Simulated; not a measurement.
K: alloy series

Take K in the bcc (W type) structure (space group Im-3m, No. 229; a = 5.344 Å) as the base.

The other end (x = 1) is Li in the bcc (W type) structure (space group Im-3m, No. 229): 21.03 Å³/atom, gap zero.

Li replaces a fraction x of K; each row is one arrangement (x, atoms in the cell, starting space group or random), fully relaxed.

Computed with plane-wave PAW DFT at the r2SCAN level (unnamed code 500 eV), no spin-orbit coupling.

Notes on the quantities. deviation of the volume from the linear: Vegard-type) interpolation; mixing energy: to 0.01 eV only: unlike meshes or grids.

```csv
variant,deviation of the volume from the linear,mixing energy,density
base,–,–,0.85 g/cm³
"x(Li) = 0.333, 3 atoms, I4/mmm",-2.1 %,+0.11 eV/atom,0.83 g/cm³
"x(Li) = 0.667, 3 atoms, I4/mmm",-6.3 %,+0.11 eV/atom,0.79 g/cm³
"x(Li) = 0.667, 3 atoms, P-3m1",…,…,0.80 g/cm³
```

Problem. What belongs in the blanks?

Solution. 
- x(Li) = 0.667, 3 atoms, P-3m1, deviation of the volume from the linear: -7.1 %
- x(Li) = 0.667, 3 atoms, P-3m1, mixing energy: +0.17 eV/atom

Each cell is one ordered arrangement of few atoms, which overstates ordering effects compared with a random alloy. No phonon test of stability was made.
